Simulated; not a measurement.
## A computed series for CdSiP2: response to strain

The parent structure is CdSiP$_{2}$ in the chalcopyrite structure (space group I-42d, No. 122; a = 5.644 Å, c = 10.500 Å). Axes: x, y, z lie along a, b, c of the conventional cell.

Strains are applied to the cell and any free atomic positions relax; under biaxial strain the out-of-plane vector relaxes too.

Levels (PAW, earlier PAW set): PBEsol (420 eV, without spin-orbit coupling); HSE06 (420 eV, spin-orbit coupling left out).

Band gaps by level, all at the geometries relaxed with PBEsol:

```tsv
case	PBEsol	HSE06
base	1.24 eV	2.00 eV
biaxial strain −0.87 %, plane normal [001], relaxed out of plane	1.33 eV	2.09 eV
isotropic strain −0.98 %	1.18 eV	1.93 eV
uniaxial strain ε_zz = −0.60 %	1.20 eV	1.95 eV
```

Single points use the geometry relaxed with PBEsol. No phonon test of stability was made.
